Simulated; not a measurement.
The parent structure is MgO in the rock salt structure (space group Fm-3m, No. 225; a = 4.254 Å). Axes: x, y, z lie along the cube axes.

Modification: the symmetric strain tensor [0.0192 0.0127 0.0042; 0.0127 -0.0053 -0.0069; 0.0042 -0.0069 -0.0061]; the atoms relax in the strained cell.

Levels (PAW, earlier PAW set): PBE (420 eV, no spin-orbit coupling); r2SCAN (500 eV, no SOC); HSE06 (420 eV, no spin-orbit coupling); PBE+SOC (420 eV, noncollinear with spin-orbit coupling); HSE06+SOC (420 eV, spin-orbit coupling included).

One geometry, relaxed with PBE, under each level:

The valence-band top lists the three highest levels at Γ (Kramers pairs under SOC), from the VBM.

```tsv
level	band gap	lowest conduction level above the VBM at special points	valence-band top at Γ	electron mass	pressure
PBE	4.26 eV	Γ 4.26 eV; R 7.41 eV; Z 7.53 eV; Y 7.63 eV	0.00, -0.15, -0.21 eV	0.32 mₑ along x, 0.34 mₑ across (at Γ)	-0.89 GPa
r2SCAN	5.14 eV	Γ 5.14 eV; R 8.30 eV; Z 8.43 eV; Y 8.53 eV	–	–	-6.03 GPa
HSE06	(withheld)	(withheld)	–	–	–
PBE+SOC	4.25 eV	Γ 4.25 eV; R 7.41 eV; Z 7.53 eV; Y 7.62 eV	0.00, -0.15, -0.22 eV	0.32 mₑ along x, 0.34 mₑ across (at Γ)	-0.90 GPa
HSE06+SOC	(withheld)	(withheld)	(withheld)	–	–
```

Task: Give the withheld HSE06 and HSE06+SOC results.

Result: 
- HSE06, band gap: 5.96 eV
- HSE06, lowest conduction level above the VBM at special points: Γ 5.96 eV; R 9.16 eV; Z 9.28 eV
- HSE06+SOC, band gap: 5.95 eV
- HSE06+SOC, lowest conduction level above the VBM at special points: Γ 5.95 eV; R 9.15 eV; Z 9.28 eV
- HSE06+SOC, valence-band top at Γ: 0.00, -0.15, -0.22 eV

Single points use the geometry relaxed with PBE. Their cutoffs differ, which shifts pressures a little. The spin-orbit shifts are approximate. Effective masses come from finite differences of ±0.01 Å⁻¹. Stability against distortions was not tested. Labels are those of the standard path for the cell's own space group.
